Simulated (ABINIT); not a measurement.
```
CdPt
1.0
    2.97650     0.00000     0.00000
    0.00000     2.97650     0.00000
    0.00000     0.00000     3.83451
Cd Pt
1 1
Direct
  0.00000   0.00000   0.01304
  0.50000   0.50000   0.50000
```

Method of the run: PBEsol, PAW (JTH v2.0 PBE PAW, files made for PBE) (plane waves; ABINIT).

The set-up and first iterations of an ABINIT log for CdPt (P4mm, 2 atoms in the cell):

```
 Symmetries : space group P4 m m (# 99); Bravais tP (primitive tetrag.)

 -outvars: echo values of preprocessed input variables --------
            acell      1.8897261329E+00  1.8897261329E+00  1.8897261329E+00 Bohr
             ecut      2.10000000E+01 Hartree
           enunit           2
              ixc     -116133
         kptrlatt        5    0    0      0    5    0      0    0    4
          kptrlen      2.81238870E+01
            natom           2
            nband          16
           nbdbuf           2
            ngfft          24      24      30
          ngfftdg          36      36      45
             nkpt          18
            nstep         100
             nsym           8
           ntypat           2
           occopt           3
        pawecutdg      4.20000000E+01 Hartree
         pawxcdev           0
            rprim      2.9765040000E+00  0.0000000000E+00  0.0000000000E+00
   [... lines left out ...]
          spgroup          99
           tolwfr      1.00000000E-16
           tsmear      3.67493000E-03 Hartree
            typat      1  2
           useylm           1
             xred      0.0000000000E+00  0.0000000000E+00  1.3039000000E-02
                       5.0000000000E-01  5.0000000000E-01  5.0000000000E-01
            znucl       48.00000   78.00000

== DATASET  1 ==================================================================

 Real(R)+Recip(G) space primitive vectors, cartesian coordinates (Bohr,Bohr^-1):
 R(1)=  5.6247774  0.0000000  0.0000000  G(1)=  0.1777848  0.0000000  0.0000000
 R(2)=  0.0000000  5.6247774  0.0000000  G(2)=  0.0000000  0.1777848  0.0000000
 R(3)=  0.0000000  0.0000000  7.2461775  G(3)=  0.0000000  0.0000000  0.1380038
 Unit cell volume ucvol=  2.2925544E+02 bohr^3
 Angles (23,13,12)=  9.00000000E+01  9.00000000E+01  9.00000000E+01 degrees

 Coarse grid specifications (used for wave-functions):

 getcut: wavevector=  0.0000  0.0000  0.0000  ngfft=  24  24  30
         ecut(hartree)=     21.000   => boxcut(ratio)=   2.00695

 Fine grid specifications (used for densities):

 getcut: wavevector=  0.0000  0.0000  0.0000  ngfft=  36  36  45
         ecut(hartree)=     42.000   => boxcut(ratio)=   2.08139

   1.26998570E+03                                ecore*ucvol(ha*bohr**3)

_setup2: Arith. and geom. avg. npw (full set) are    1053.670    1053.648
--- !BeginCycle
solver: {iscf: 17, nstep: 100, nline: 4, wfoptalg: 10, }
tolerances: {tolwfr: 1.00E-16, }
...

     iter   Etot(hartree)      deltaE(h)  residm     nres2
 ETOT  1  -74.445593574183    -7.445E+01 2.087E-01 1.059E+01
 ETOT  2  -74.738205161873    -2.926E-01 1.037E-01 4.376E+03
 ETOT  3  -74.704022823612     3.418E-02 2.745E-02 9.456E+00
 ETOT  4  -74.648136204202     5.589E-02 4.376E-03 8.685E-01
 ETOT  5  -74.652058908998    -3.923E-03 1.089E-03 9.433E-02
```

Problem. Will this run converge, and how will it end?

Solution. The run ended unconverged after 100 iterations. Only the wavefunction residual missed its very tight limit: it ends at 4.988E-15, above the tolwfr of 1.00E-16. The total energy is steady to all printed digits over the last iterations shown, so it is usable at these settings. The log goes on:

```
   [... 91 lines left out ...]
 ETOT 97  -74.652187237679    -1.421E-14 2.887E-15 3.382E-25
 ETOT 98  -74.652187237679    -4.263E-14 8.465E-15 1.692E-24
 ETOT 99  -74.652187237679     1.847E-13 1.691E-15 2.573E-24
 ETOT  100  -74.652187237679    -4.263E-14 4.988E-15 3.214E-24

 Cartesian components of stress tensor (hartree/bohr^3)
  sigma(1 1)=  8.08437250E-05  sigma(3 2)=  0.00000000E+00
  sigma(2 2)=  8.08437250E-05  sigma(3 1)=  0.00000000E+00
  sigma(3 3)=  1.52406094E-04  sigma(2 1)=  0.00000000E+00
 scprqt:  WARNING -
  nstep=  100 was not enough SCF cycles to converge;
  maximum residual=  4.988E-15 exceeds tolwfr=  1.000E-16

 ----iterations are completed or convergence reached----

 reduced coordinates (array xred) for    2 atoms
       0.000000000000      0.000000000000      0.013039000000
       0.500000000000      0.500000000000      0.500000000000
 cartesian forces (eV/Angstrom) at end:
    1     -0.00000000000000    -0.00000000000000    -0.35702026936614
    2     -0.00000000000000    -0.00000000000000     0.35702026936614
 frms,max,avg= 2.0612575E-01 3.5702027E-01   0.000E+00  0.000E+00  1.684E-06 e/A
 length scales=  1.889726132886  1.889726132886  1.889726132886 bohr
              =  1.000000000000  1.000000000000  1.000000000000 angstroms
 Fermi (or HOMO) energy (hartree) =   0.31319   Average Vxc (hartree)=  -0.43208
 Eigenvalues (hartree) for nkpt=  18  k points:
 prteigrs : prtvol=0 or 1, do not print more k-points.

   [... lines left out ...]
 Fermi (or HOMO) energy (eV) =   8.52223   Average Vxc (eV)= -11.75739
   [... lines left out ...]
local_psp           : -3.59103084621917E+01
internal            : -7.46515501139372E+01
'-kT*entropy'       : -6.37123741869431E-04
total_energy        : -7.46521872376791E+01
total_energy_eV     : -2.03138932291308E+03
...

-Cartesian components of stress tensor (GPa)         [Pressure= -3.0803E+00 GPa]
- sigma(1 1)=  2.37850411E+00  sigma(3 2)=  0.00000000E+00
- sigma(2 2)=  2.37850411E+00  sigma(3 1)=  0.00000000E+00
- sigma(3 3)=  4.48394134E+00  sigma(2 1)=  0.00000000E+00

 Calculation completed.
```

The starting cell comes from a database of computed structures (which also holds hypothetical and non-ambient phases and stackings), without a prior relaxation at this level. Its lattice was rescaled by up to half a per cent. One atom was moved a little off its site on purpose. The potentials were made for another functional than the one used.

The run was DFT, PBEsol, plane waves, PAW (JTH v2.0 PBE PAW, files made for PBE). Main settings of its input:

- pseudos: [Cd.GGA_PBE-JTH.xml, Pt.GGA_PBE-JTH.xml]
- ecut: 42 Ry
- pawecutdg: 84 Ry
- pawxcdev: 0
- ixc: -116133
- occopt: 3
- tsmear: 0.00367493 Ha
- ngkpt: 5 5 4
- nshiftk: 1
- shiftk: 0 0 0
- potentials: JTH v2.0 PBE PAW
- nband: 16
